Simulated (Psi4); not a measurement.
Psi4 1.11, HF/def2-svpd, scf_type pk: W(O)2(Br)(SH) ([O]=[W](=[O])([SH])[Br]), 6 atoms. The geometry is a generated start, not checked to be a minimum at this level.

- task = energy
- method = scf
- basis = def2-svpd
- memory = 7 GB
- e_convergence = 1e-08
- d_convergence = 1e-07
- guess = auto, which took SAD (default)
- diis_max_vecs = 10 (default)
- scf_initial_accelerator = adiis (default)
- effective core potentials = those of the basis set, past Kr
- basis functions = 157

```xyz
6

W      0.4581     0.2566     0.2426
O      1.3992    -0.4552    -0.9401
O      0.9756     0.2470     1.8309
Br     0.0747     2.5287    -0.3441
S     -1.5886    -0.9361     0.1603
H     -1.3190    -1.6410    -0.9496
```

The reference run uses exact four-centre integrals (scf_type = pk). Single runs; times are not shown.

Settings tried, all else as in the reference:
- scf_type = dfdirj+snlink
- scf_type = cd, cholesky_tolerance = 1e-05
- scf_type = dfdirj+link
- scf_type = cd, cholesky_tolerance = 1e-06
- scf_type = dfdirj+cosx
- scf_type = mem_df
- scf_type = cd, cholesky_tolerance = 0.001
- scf_type = dfdirj+cosx, cosx_radial_points_final = 50, cosx_spherical_points_final = 194
- scf_type = dfdirj+cosx, cosx_radial_points_final = 75, cosx_spherical_points_final = 302
- scf_type = dfdirj+cosx, cosx_radial_points_final = 25, cosx_spherical_points_final = 50
- scf_type = cd, cholesky_tolerance = 0.0001 (default)

Question: Which settings reproduce the reference to 1.0 meV/atom in energy?

Answer: Within it: scf_type = cd, cholesky_tolerance = 1e-06; scf_type = dfdirj+snlink; scf_type = dfdirj+link; scf_type = dfdirj+cosx, cosx_radial_points_final = 75, cosx_spherical_points_final = 302; scf_type = cd, cholesky_tolerance = 1e-05. At the edge (between 0.75 and 1.33 times the tolerance): scf_type = mem_df; scf_type = dfdirj+cosx, cosx_radial_points_final = 50, cosx_spherical_points_final = 194. Outside: scf_type = cd, cholesky_tolerance = 0.0001 (default); scf_type = dfdirj+cosx; scf_type = dfdirj+cosx, cosx_radial_points_final = 25, cosx_spherical_points_final = 50; scf_type = cd, cholesky_tolerance = 0.001.

```
setting                                                                                   energy against the reference
----------------------------------------------------------------------------------------  ----------------------------
scf_type = cd, cholesky_tolerance = 1e-06                                                               +0.18 meV/atom
scf_type = dfdirj+snlink                                                                                −0.34 meV/atom
scf_type = dfdirj+link                                                                                  −0.34 meV/atom
scf_type = dfdirj+cosx, cosx_radial_points_final = 75, cosx_spherical_points_final = 302                +0.45 meV/atom
scf_type = cd, cholesky_tolerance = 1e-05                                                               +0.73 meV/atom
scf_type = mem_df                                                                                        +1.0 meV/atom
scf_type = dfdirj+cosx, cosx_radial_points_final = 50, cosx_spherical_points_final = 194                 −1.0 meV/atom
scf_type = cd, cholesky_tolerance = 0.0001 (default)                                                     +5.6 meV/atom
scf_type = dfdirj+cosx                                                                                    −13 meV/atom
scf_type = dfdirj+cosx, cosx_radial_points_final = 25, cosx_spherical_points_final = 50                   +33 meV/atom
scf_type = cd, cholesky_tolerance = 0.001                                                                 +39 meV/atom
```

Total energies are compared; such shifts often cancel in part in energy differences. The DFDIRJ builders fit J, which adds its shift to that of exchange. Psi4 runs the final COSX grid once, on the density of the start grid. No test of the SCF solution's stability was run. Also tried and not ranked: scf_type = direct (same energy as a listed run); scf_type = cd, cholesky_tolerance = 0.01 (possibly another state). The tolerance is a choice made for this comparison.
